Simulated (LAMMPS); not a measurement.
Molecular dynamics of a melt made from ZnSe (zinc blende), 4096 atoms, at 1440 K and 0 GPa, brought to that temperature within a few picoseconds.

Computed with classical MD, pair style sw, file CdTeZnSeHgS0.sw, run in LAMMPS.

| Quantity | Result |
|---|---|
| state found | undercooled liquid, very sluggish and not equilibrated |
| density | 4.776 ± 0.005 g/cm³ |
| volume per atom | 25.10 ± 0.02 Å³ |
| enthalpy per atom | -1.945 ± 0.007 eV |
| first peak of g(r), Se-Zn | 2.52 Å, height 6.2 |
| coordination number of Se by Zn | 3.90 (counted to 3.34 Å) |
| coordination number of Zn by Se | 3.90 (counted to 3.34 Å) |
| most common Se-Zn-Se angle | in the 3° bin centred on 106.5° (mean of all 108°) |
| mean frequency of the velocity spectrum | 5.3 THz |
| cost | about 6 core-minutes (a rough figure) |

Potential: file CdTeZnSeHgS0.sw of the LAMMPS distribution; its header cites Zhou, Ward, Martin, van Swol, Cruz-Campa, and D. Zubia, Phys. Rev. B, 88, 085309 (2013).

Caution: the enthalpy drifts during the constant-pressure average, and in the run at fixed volume that followed the pressure averaged -0.27 GPa instead of 0. The melt was still changing, so its density and enthalpy depend on the waiting time. Caution: this liquid lies under the melting point of about 2190 K that CdTeZnSeHgS0.sw gives, so it is undercooled.

States go by the mean squared displacement: a species diffuses where it passes 1.5 Å², still rises and gives D over 1e-6 cm²/s; a crystal has left its structure where atoms lie 0.35 Å off their sites on average or a cubic box changes its shape by 3 %.

Uncertainties are statistical and leave out this drift and the potential's own error.

| r (Å) | g(r), Se-Zn |
|---|---|
| 2.060 | 0.000 |
| 2.100 | 0.004 |
| 2.140 | 0.015 |
| 2.180 | 0.071 |
| 2.220 | 0.227 |
| 2.260 | 0.580 |
| 2.300 | 1.22 |
| 2.340 | 2.23 |
| 2.380 | 3.46 |
| 2.420 | 4.74 |
| 2.460 | 5.69 |
| 2.500 | 6.20 |
| 2.540 | 6.20 |
| 2.580 | 5.68 |
| 2.620 | 5.03 |
| 2.660 | 4.02 |
| 2.700 | 3.09 |
| 2.740 | 2.34 |
| 2.780 | 1.77 |
| 2.820 | 1.26 |
| 2.860 | 0.897 |
| 2.900 | 0.689 |
| 2.940 | 0.509 |
| 2.980 | 0.369 |
| 3.020 | 0.346 |
| 3.060 | 0.269 |
| 3.100 | 0.244 |
| 3.140 | 0.204 |
| 3.180 | 0.202 |
| 3.220 | 0.177 |
| 3.260 | 0.176 |
| 3.300 | 0.170 |
| 3.340 | 0.172 |
| 3.380 | 0.171 |
| 3.420 | 0.177 |
| 3.460 | 0.196 |
| 3.500 | 0.202 |
| 3.540 | 0.222 |
| 3.580 | 0.261 |
| 3.620 | 0.292 |
| 3.660 | 0.301 |
| 3.700 | 0.338 |
| 3.740 | 0.374 |
| 3.780 | 0.409 |
| 3.820 | 0.466 |
| 3.860 | 0.486 |
| 3.900 | 0.530 |
| 3.940 | 0.571 |
| 3.980 | 0.614 |
| 4.020 | 0.677 |
| 4.060 | 0.704 |
| 4.100 | 0.727 |
| 4.140 | 0.793 |
| 4.180 | 0.844 |
| 4.220 | 0.893 |
| 4.260 | 0.914 |
| 4.300 | 0.979 |
| 4.340 | 1.00 |
| 4.380 | 1.01 |
| 4.420 | 1.08 |
| 4.460 | 1.14 |
| 4.500 | 1.14 |
| 4.540 | 1.20 |
| 4.580 | 1.22 |
| 4.620 | 1.25 |
| 4.660 | 1.25 |
| 4.700 | 1.26 |
| 4.740 | 1.27 |
| 4.780 | 1.25 |
| 4.820 | 1.26 |
| 4.860 | 1.25 |
| 4.900 | 1.23 |
| 4.940 | 1.20 |
| 4.980 | 1.20 |
| 5.020 | 1.17 |
| 5.060 | 1.11 |
| 5.100 | 1.08 |
| 5.140 | 1.05 |
| 5.180 | 1.02 |
| 5.220 | 0.994 |
| 5.260 | 0.999 |
| 5.300 | 0.950 |
| 5.340 | 0.931 |
| 5.380 | 0.932 |
| 5.420 | 0.916 |
| 5.460 | 0.929 |
| 5.500 | 0.934 |
| 5.540 | 0.961 |
| 5.580 | 0.943 |
| 5.620 | 0.982 |
| 5.660 | 0.997 |
| 5.700 | 1.04 |
| 5.740 | 1.06 |
| 5.780 | 1.09 |
| 5.820 | 1.16 |
| 5.860 | 1.18 |
| 5.900 | 1.22 |
| 5.940 | 1.24 |
| 5.980 | 1.28 |
| 6.020 | 1.31 |
| 6.060 | 1.32 |
| 6.100 | 1.34 |
